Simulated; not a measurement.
# A computed series for GaP: alloy series

The parent structure is GaP in the zinc blende structure (space group F-43m, No. 216; a = 5.4385 Å).

The other end (x = 1) is GaAs in the zinc blende structure (space group F-43m, No. 216): 22.65 Å³/atom, gap 0.42 eV.

As replaces a fraction x of P; each row is one arrangement (x, atoms in the cell, starting space group or random), fully relaxed.

Method: Kohn–Sham DFT with the PBEsol functional, run with PAW and 420 eV plane waves, scalar-relativistic without spin-orbit coupling.

| As fraction x | volume per atom (Å³/atom) |
|---|---|
| 0 | 20.107 |
| 0.25 (Amm2, 8 atoms) | ? |
| 0.333 (I-4m2, 6 atoms) | 20.919 |
| 0.333 (P3m1, 6 atoms) | 20.925 |
| 1 | 22.653 |

Question: Fit V(x) = (1 − x) V(0) + x V(1) − b x(1 − x) with the ends held (b = 0 is Vegard's rule) to the rows shown and predict the withheld row.

Answer: Least squares on the printed values gives b = 0.15 Å³/atom, against 20.743 Å³/atom from the straight line alone (largest residual 0.003 Å³/atom); this predicts 20.716 Å³/atom, and the run gives 20.714 Å³/atom, 0.002 lower.

These are small ordered cells, not random alloys; other orderings at the same x differ. Semilocal Kohn–Sham gaps tend to fall short of experiment. No phonon test of stability was made.
